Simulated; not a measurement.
MoTe2 (P6₃/mmc, No. 194, 2H stacking, 12 atoms in the cell, which is the 6-atom cell doubled along c; start mp-1030319), treated with r²SCAN+rVV10 (plane waves, PAW).

Run with plane-wave cutoff 560 eV, 12×12×1 k mesh (along the axes of the cell as run), Fermi–Dirac smearing 0.01 eV, no spin polarisation, scalar-relativistic PAW data made under PBE.

Cell (relaxed at this level):

```cif
data_Mo4Te8
_chemical_formula_sum 'Te8 Mo4'
_space_group_name_H-M_alt 'P 1'
_space_group_IT_number 1
_cell_length_a 3.54197
_cell_length_b 3.54197
_cell_length_c 28.36904
_cell_angle_alpha 90.000
_cell_angle_beta 90.000
_cell_angle_gamma 120.000
loop_
_space_group_symop_operation_xyz
  'x, y, z'
loop_
_atom_site_label
_atom_site_type_symbol
_atom_site_fract_x
_atom_site_fract_y
_atom_site_fract_z
_atom_site_occupancy
Te1 Te 0.33333 0.66667 0.81173 1
Te2 Te 0.66667 0.33333 0.18827 1
Te3 Te 0.33333 0.66667 0.31175 1
Te4 Te 0.66667 0.33333 0.68825 1
Te5 Te 0.66667 0.33333 0.56174 1
Te6 Te 0.33333 0.66667 0.43826 1
Te7 Te 0.66667 0.33333 0.06175 1
Te8 Te 0.33333 0.66667 0.93825 1
Mo1 Mo 0.33333 0.66667 0.62499 1
Mo2 Mo 0.66667 0.33333 0.37501 1
Mo3 Mo 0.33333 0.66667 0.12501 1
Mo4 Mo 0.66667 0.33333 0.87499 1
```

Q: Predict the band gap and direct gap at Γ.

A: 
* **band gap**: 0.92 eV (on the SCF k mesh)
* **direct gap at Γ**: 2.99 eV (at Γ of the doubled cell, where the 6-atom cell's bands at A fold in)

Note: the relaxation could not lower the start's symmetry, so the cell can be a saddle point above a distorted one.

Spin–orbit coupling is not included; with these elements it can move the gap by several tenths of an eV or more.

Static lattice: no zero-point or thermal effects.

It cost roughly 40 core-minutes of CPU time.

A start named mp-… is a Materials Project structure, which need not be a measured phase.
